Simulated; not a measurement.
Starting structure for a constructed model of the (111) surface of fcc Ir, a layer of Al in place of the second plane (bottom of the slab: a bare face, its two planes held).

```yaml
crystal:
  lattice:
    - [2.73720, 0.00000, 0.00000]
    - [-1.36860, 2.37048, 0.00000]
    - [0.00000, 0.00000, 27.00000]
  atoms:
    - { symbol: Ir, position: [0.33333, 0.66667, 0.29751] }
    - { symbol: Ir, position: [0.66667, 0.33333, 0.38028] }
    - { symbol: Ir, position: [0.00000, 0.00000, 0.46306] }
    - { symbol: Ir, position: [0.33333, 0.66667, 0.54583] }
    - { symbol: Al, position: [0.66667, 0.33333, 0.62416] }
    - { symbol: Ir, position: [0.00000, 0.00000, 0.70249] }
```

Level of theory: PBE (plane waves to 420 eV, PAW).

Slab: 6 atoms, 10.9 Å thick at the start with caps and adatoms (thin: gaps and levels are the slab's own); k 16x16x1, smearing 0.1 eV, dipole-corrected; 2 atoms held, the rest relaxed; start symmetry kept, larger cells not searched; no spin, no spin-orbit, no U. Held atoms (counted from 1): 1, 2.

### Question
Which atoms move most when this structure relaxes, how far, and what energy is gained?

### Answer
the energy falls by 0.15 eV. In PBE it is, or lies within 0.01 eV a 1x1 cell of, the lowest of the 2 structures of its composition computed so far; subsurface sites and larger cells were not tried. Moves over a fifth of the largest (Å, atoms counted from 1):

```csv
atom,Δx,Δy,Δz
Ir6,0.00,0.00,-0.19
```

Path of the relaxation:

| step | E − E_final (eV) | largest force component (eV/Å) |
|---|---|---|
| 1 | 0.149 | 1.334 |
| 2 | 0.018 | 0.452 |
| 3 | 0.002 | 0.086 |
| 4 | 0.000 | 0.015 |
| 5 | 0.000 | 0.015 |
